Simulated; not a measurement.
**Habitual settings against a tight run: Si (P6_3/mmc, 4 atoms in the cell)**

Self-consistent single point.

```xyz
4
Lattice="3.8915 0.0000 0.0000 -1.9457 3.3701 0.0000 0.0000 0.0000 6.4320" Properties=species:S:1:pos:R:3 pbc="T T T"
Si     0.0000     2.2467     0.4053
Si     1.9457     1.1234     6.0268
Si     1.9457     1.1234     3.6213
Si     0.0000     2.2467     2.8107
```

Method: PBEsol, PAW files made with PBE (plane waves).

Base settings: basis.ecutwfc = 420 eV; kpoints.mp_grid.grid = 7 7 4; hamiltonian.xc = pbesol; hamiltonian.pseudopotentials = {kind: paw} (the program's default PAW files); scf.occupations.method = gaussian; scf.occupations.width = 0.05 eV.

Tight run (finer mesh or higher cutoff; not a proven limit): basis.ecutwfc: 420 eV → 590 eV; kpoints.mp_grid.grid: 7 7 4 → 10 10 6; scf.convergence.dr2_threshold: default (1e-07 eV) → 1e-09 eV. It gave top of the valence band (on the code's own zero) 5.87 eV; gap on the k-point mesh 0.40 eV; pressure -4.34 GPa; largest force (vector length) 0.025 eV/Å.

Quick runs, as changes from the base:
- A: the base itself
- B: basis.ecutwfc: 420 eV → 210 eV; kpoints.mp_grid.grid: 7 7 4 → 8 8 8; scf.convergence.dr2_threshold: default (1e-07 eV) → 0.0001 eV
- C: basis.ecutwfc: 420 eV → 295 eV; kpoints.mp_grid.grid: 7 7 4 → 8 8 8; hamiltonian.xc: pbesol → lda; scf.occupations.method: gaussian → cold; scf.occupations.width: 0.05 eV → 0.2 eV [LDA (PW92)]
- D: basis.ecutwfc: 420 eV → 335 eV; kpoints.mp_grid.grid: 7 7 4 → 2 2 2; scf.occupations.method: gaussian → cold; scf.occupations.width: 0.05 eV → 0.136 eV
- E: kpoints.mp_grid.grid: 7 7 4 → 4 4 4; hamiltonian.xc: pbesol → b3lyp [B3LYP]
- F: kpoints.mp_grid.grid: 7 7 4 → 3 3 3; hamiltonian.xc: pbesol → hse06 [HSE06]

Dashes: energy of C, E, F, another energy zero; gap of C, D, left out as unsure on this mesh or at this smearing; count of E, F, another kind of functional, whose work the count does not hold.

Gaps are read on each run's own mesh, which may miss the band edges.

† marks runs with another functional, U, potentials or spin treatment: their distance from the tight run is not a convergence error alone.

The count of work is k-points × plane waves × bands × iterations; it is no time. 

Pressures in the table are the program's without its Pulay estimate, at a fixed set of plane waves; the tight run's value above holds the estimate.

The starting cell comes from a database of computed structures (which also holds hypothetical and non-ambient phases and stackings), without a prior relaxation at this level. Its lattice was rescaled by a random factor within 2.5 % of one. In the base run, with a pressure of about -4 GPa the cell is away from its equilibrium volume at this level.

```
run  energy less tight (meV/atom)  pressure less tight (GPa)  largest miss in a force vector (eV/Å)  gap on the mesh less tight (eV)  count of work / tight
---  ----------------------------  -------------------------  -------------------------------------  -------------------------------  ---------------------
A                             2.6                       0.02                                  0.004                            0.059                   0.22
B                            62.3                      -1.11                                  0.002                           -0.018                   0.13
C†                              –                      -1.78                                  0.006                                –                   0.27
D                           657.1                       3.58                                  0.030                                –                  0.030
E†                              –                       2.78                                  0.028                            1.349                      –
F†                              –                       1.16                                  0.072                            0.986                      –
```

Among the runs at the tight run's level, the energy misses run from 2.6 to 657.1 meV/atom.

Left out of this page: 2 runs of the series unsound by tests on forces, stress, charge or solver warnings.

Keys are those of the program.
